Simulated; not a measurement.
Starting structure for the (10-12) surface of hcp Hf in its 1x1 cell, outermost plane spacing 0.62 Å in the ideal cut (one of several cuts of this face).

```
CELL_PARAMETERS angstrom
      3.20485     0.00000     0.00000
      0.00000     7.51601     0.00000
      0.00000     0.00000    26.00000
ATOMIC_POSITIONS crystal
  Hf 0.50000 0.02272 0.30808
  Hf 0.50000 0.43181 0.33207
  Hf 0.00000 0.74999 0.38005
  Hf 0.00000 0.15908 0.40404
  Hf 0.50000 0.47726 0.45202
  Hf 0.50000 0.88635 0.47601
  Hf 0.00000 0.20453 0.52399
  Hf 0.00000 0.61362 0.54798
  Hf 0.50000 0.93180 0.59596
  Hf 0.50000 0.34089 0.61995
  Hf 0.00000 0.65907 0.66793
  Hf 0.00000 0.06816 0.69192
```

Method: PBE (plane waves to 420 eV, PAW).

Slab: 12 atoms, 10.0 Å thick at the start (thin: gaps and levels are the slab's own); k 12x5x1, smearing 0.1 eV, dipole-corrected; all atoms relaxed; start symmetry kept, larger cells not searched; no spin, no spin-orbit, no U.

Q: Which atoms move most when this structure relaxes, how far, and what energy is gained?

A: the energy falls by 0.31 eV. Moves over a fifth of the largest (Å, atoms counted from 1):

| atom | Δx | Δy | Δz |
|---|---|---|---|
| Hf1 | 0.00 | -0.19 | 0.18 |
| Hf12 | 0.00 | 0.19 | -0.18 |
| Hf2 | 0.00 | -0.07 | 0.07 |
| Hf11 | 0.00 | 0.07 | -0.07 |
| Hf4 | 0.00 | 0.01 | -0.07 |
| Hf9 | 0.00 | -0.01 | 0.07 |
| Hf3 | 0.00 | -0.06 | 0.02 |
| Hf10 | 0.00 | 0.06 | -0.02 |

Path of the relaxation:

```
step  E − E_final (eV)  largest force component (eV/Å)
----  ----------------  ------------------------------
1                0.315                           0.970
2                0.087                           0.580
3                0.011                           0.129
5                0.000                           0.048
6                0.000                           0.008
```
